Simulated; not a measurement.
## Zn in the hcp (Mg type) structure (space group P6_3/mmc, No. 194)

```cif
data_Zn2
_chemical_formula_sum 'Zn2'
_space_group_name_H-M_alt 'P63/mmc'
_space_group_IT_number 194
_space_group_name_Hall '-P 6c 2c'
_cell_length_a 2.58077
_cell_length_b 2.58077
_cell_length_c 5.10532
_cell_angle_alpha 90.000
_cell_angle_beta 90.000
_cell_angle_gamma 120.000
loop_
_atom_site_label
_atom_site_type_symbol
_atom_site_symmetry_multiplicity
_atom_site_Wyckoff_symbol
_atom_site_fract_x
_atom_site_fract_y
_atom_site_fract_z
_atom_site_occupancy
Zn1 Zn 2 d 0.66667 0.33333 0.25000 1
```

All numbers come from Kohn–Sham DFT with the r2SCAN functional, run with PAW and 500 eV plane waves, spin-orbit coupling left out. Settings: 21×21×9 k-points, 0.05 eV Fermi–Dirac smearing. The cell was relaxed with the same functional on 20×20×10 k-points. On the 21×21×9 mesh a stress of 0.7 GPa in the plane and -1.2 GPa along c remains (compression positive), so the axial ratio c/a, which comes out well above the measured one, is not converged with the k-mesh.

Volume per atom: 14.72 Å³
Density: 7.38 g/cm³
Band gap: zero
Total energy: -3325.669 eV/atom (σ→0; compares only within this code and set-up)

No symmetry-breaking start was tried, so stability is untested.
